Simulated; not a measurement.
A 217-atom cell of N interstitial started as a split pair with C in diamond, charge +1, off equilibrium (a step of a relaxation). These are PBE, PAW (plane waves to 420 eV) values and carry that method's errors. 2×2×2 shifted k-points, no spin polarisation. The relaxation began from the geometry relaxed at this charge on fewer k-points. Other starts of this defect can end lower.

```
217
Lattice="10.715 0.000 0.000 0.000 10.715 0.000 0.000 0.000 10.715" Properties=species:S:1:pos:R:3 pbc="T T T"
C      0.009     1.762     1.748
C      1.117     0.954     0.910
C      0.903     2.671     2.666
C      1.875     0.013     1.830
C      1.887     1.853     0.003
C      2.725     0.899     2.710
C      2.732     2.722     0.895
C      0.000     0.001     3.561
C      0.000     1.785     5.357
C      0.893     0.894     4.461
C      0.891     2.675     6.255
C      1.784     0.001     5.357
C      1.794     1.786     3.574
C      2.678     0.892     6.250
C      2.678     2.683     4.467
C      0.000     0.000     7.152
C     -0.017     1.765     8.965
C      0.894     0.873     8.057
C      0.900     2.675     9.839
C      1.875    -0.012     8.883
C      1.782     1.783     7.153
C      2.738     0.908     9.808
C      2.681     2.679     8.036
C      0.000     3.572     0.000
C      0.000     5.358     1.786
C      0.894     4.466     0.894
C      0.892     6.253     2.677
C      1.797     3.579     1.783
C      1.786     5.358    -0.001
C      2.680     4.469     2.683
C      2.681     6.248     0.892
C      0.001     3.566     3.564
C      0.000     5.358     5.357
C      0.894     4.463     4.463
C      0.894     6.253     6.251
C      1.785     3.571     5.360
C      1.785     5.360     3.572
C      2.678     4.465     6.249
C      2.678     6.251     4.464
C     -0.002     3.567     7.148
C      0.000     5.358     8.928
C      0.892     4.463     8.036
C      0.894     6.250     9.820
C      1.785     3.569     8.929
C      1.785     5.356     7.141
C      2.681     4.468     9.821
C      2.680     6.247     8.031
C      0.000     7.144    -0.001
C     -0.017     8.951     1.749
C      0.900     8.040     0.875
C      0.894     9.843     2.657
C      1.785     7.147     1.784
C      1.887     8.863    -0.004
C      2.681     8.037     2.677
C      2.737     9.808     0.905
C     -0.002     7.148     3.565
C      0.000     8.931     5.356
C      0.891     8.040     4.459
C      0.893     9.822     6.252
C      1.785     7.145     5.354
C      1.782     8.933     3.561
C      2.679     8.033     6.246
C      2.678     9.824     4.463
C      0.002     7.150     7.149
C      0.009     8.954     8.965
C      0.903     8.044     8.048
C      1.117     9.762     9.803
C      1.797     7.136     8.930
C      1.794     8.930     7.139
C      2.732     7.994     9.819
C      2.725     9.817     8.003
C      3.606     0.001    -0.001
C      3.597     1.800     1.795
C      4.479     0.899     0.898
C      4.473     2.688     2.687
C      5.357     0.001     1.795
C      5.357     1.796     0.000
C      6.239     0.898     2.692
C      6.237     2.694     0.897
C      3.592     0.002     3.591
C      3.569     1.788     5.360
C      4.471     0.894     4.476
C      4.463     2.682     6.248
C      5.361     0.001     5.357
C      5.356     1.791     3.582
C      6.249     0.894     6.242
C      6.253     2.682     4.467
C      3.592    -0.001     7.122
C      3.596     1.796     8.918
C      4.476     0.897     8.022
C      4.476     2.692     9.817
C      5.357     0.000     8.919
C      5.359     1.790     7.133
C      6.236     0.899     9.816
C      6.242     2.688     8.027
C      3.596     3.597     0.000
C      3.571     5.361     1.788
C      4.473     4.479     0.893
C      4.463     6.249     2.681
C      5.356     3.583     1.791
C      5.358     5.358    -0.001
C      6.252     4.468     2.682
C      6.244     6.240     0.893
C      3.572     3.576     3.575
C      3.571     5.358     5.357
C      4.465     4.467     4.466
C      4.465     6.249     6.248
C      5.357     3.574     5.357
C      5.357     5.359     3.574
C      6.251     4.466     6.248
C      6.251     6.250     4.465
C      3.570     3.573     7.141
C      3.571     5.355     8.925
C      4.463     4.466     8.032
C      4.473     6.237     9.820
C      5.358     3.581     8.923
C      5.357     5.357     7.140
C      6.244     4.476     9.820
C      6.252     6.248     8.032
C      3.596     7.119    -0.002
C      3.596     8.920     1.796
C      4.476     8.024     0.896
C      4.476     9.819     2.691
C      5.358     7.135     1.790
C      5.357     8.920    -0.001
C      6.242     8.028     2.687
C      6.236     9.817     0.897
C      3.570     7.143     3.573
C      3.569     8.927     5.353
C      4.463     8.034     4.466
C      4.471     9.821     6.237
C      5.357     7.142     5.356
C      5.359     8.925     3.580
C      6.253     8.034     6.246
C      6.249     9.821     4.472
C      3.572     7.140     7.138
C      3.598     8.916     8.918
C      4.473     8.028     8.026
C      4.479     9.817     9.816
C      5.356     7.133     8.922
C      5.356     8.925     7.131
C      6.237     8.022     9.817
C      6.239     9.818     8.022
C      7.108     0.001    -0.001
C      7.112     1.799     1.799
C      7.973     0.913     0.907
C      8.033     2.681     2.679
C      8.838     0.009     1.820
C      8.819     1.850     0.009
C      9.819     0.877     2.660
C      9.811     2.679     0.877
C      7.127     0.002     3.586
C      7.146     1.788     5.355
C      8.038     0.892     4.463
C      8.037     2.681     6.248
C      8.931     0.001     5.357
C      8.930     1.785     3.563
C      9.822     0.893     6.253
C      9.824     2.676     4.460
C      7.127    -0.001     7.127
C      7.118     1.799     8.920
C      7.998     0.900     8.014
C      7.986     2.718     9.818
C      8.838    -0.007     8.894
C      8.924     1.785     7.142
C      9.622     0.965     9.807
C      9.817     2.674     8.046
C      7.119     3.595     0.001
C      7.143     5.357     1.788
C      8.034     4.469     0.892
C      8.036     6.247     2.682
C      8.927     3.572     1.787
C      8.929     5.358    -0.001
C      9.823     4.463     2.678
C      9.821     6.250     0.893
C      7.144     3.575     3.575
C      7.144     5.358     5.357
C      8.038     4.465     4.465
C      8.038     6.251     6.248
C      8.930     3.571     5.355
C      8.930     5.357     3.573
C      9.823     4.463     6.250
C      9.823     6.253     4.463
C      7.143     3.575     7.139
C      7.143     5.359     8.925
C      8.036     4.468     8.032
C      8.034     6.247     9.821
C      8.920     3.579     8.930
C      8.930     5.359     7.141
C      9.821     4.466     9.820
C      9.823     6.253     8.036
C      7.119     7.120    -0.002
C      7.118     8.917     1.793
C      7.986     7.998     0.895
C      7.998     9.816     2.700
C      8.920     7.137     1.783
C      8.819     8.866    -0.010
C      9.817     8.042     2.668
C      9.622     9.751     0.907
C      7.143     7.141     3.575
C      7.146     8.928     5.358
C      8.037     8.035     4.466
C      8.038     9.824     6.250
C      8.930     7.144     5.359
C      8.924     8.931     3.571
C      9.824     8.040     6.254
C      9.822     9.823     4.460
C      7.144     7.141     7.139
C      7.112     8.916     8.915
C      8.033     8.035     8.034
C      7.974     9.802     9.806
C      8.927     7.144     8.927
C      8.930     8.931     7.150
C      9.812     8.037     9.836
C      9.819     9.839     8.053
C     -0.606     0.001     0.000
N      0.662     0.001    -0.002
```

Problem. Which atoms (counted from 1) feel the largest forces, and how much energy is released by the end of this relaxation?

Solution. 
```csv
atom,Fx,Fy,Fz,size (eV/Å)
N217,-0.26,0.00,0.01,0.26
C67,0.00,-0.22,-0.05,0.23
C2,0.00,0.22,0.05,0.23
C216,0.22,0.00,-0.01,0.22
C199,-0.07,-0.10,-0.05,0.13
C166,-0.07,0.10,0.05,0.13
```
Relaxation lowers the energy by 0.006 eV.
